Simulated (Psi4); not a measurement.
Psi4 1.11, unrestricted B3LYP/def2-svp: Cu(Br)(fmdH)(NH3)2 ([NH3]->[Cu]1(<-[NH3])([Br])[NH]C=[NH]->1), charge 0, multiplicity 2, 16 atoms. The geometry is a generated start, not checked to be a minimum at this level.

```yaml
task: energy
method: b3lyp
basis: def2-svp
memory: 3 GB
maxiter: 100
keys_of_the_molecule_block: symmetry c1
scf_type: df (default)
guess: auto, which took SAD (default)
scf_initial_accelerator: adiis (default)
e_convergence: 1e-06 (default)
d_convergence: 1e-06 (default)
dft_radial_points: 75 (default)
dft_spherical_points: 302 (default)
basis_functions: 178
grid_points: 340767
```

```xyz
16

Cu     0.5002     0.0270     0.2415
Br     2.7640     0.3912    -0.0505
C     -1.1046     1.2215     1.5065
N     -1.1481    -0.0773     1.4260
N     -0.2032     1.7623     0.7333
H     -1.7717     1.8168     2.1399
H     -1.8178    -0.5702     1.9991
H      0.0115     2.7439     0.8036
N      0.7027    -2.0422     0.0643
H      0.2003    -2.3889    -0.7429
H      0.3894    -2.5267     0.8973
H      1.7008    -2.1869    -0.0627
N     -0.0213     0.3686    -1.9919
H     -0.6968     1.1244    -2.0042
H     -0.3582    -0.3805    -2.5857
H      0.8526     0.7170    -2.3734
```

Charge 0 and multiplicity 2 are set for this test and not shown to be the ground state.

One run each on 2 threads. Values of diis_max_vecs tried: 3, 6, 10 (default), 20.

### Question
How does the count of SCF iterations change with diis_max_vecs, and where is it least?

### Answer
Fewest SCF iterations, within one of each other: 6 with 17, 10 (default) with 16, 20 with 17. The count rises to 28 at 3. All converge to one solution.

| diis_max_vecs | SCF iterations | end |
|---|---|---|
| 3 | 28 | same solution |
| 6 | 17 | same solution |
| 10 (default) | 16 | same solution |
| 20 | 17 | same solution |
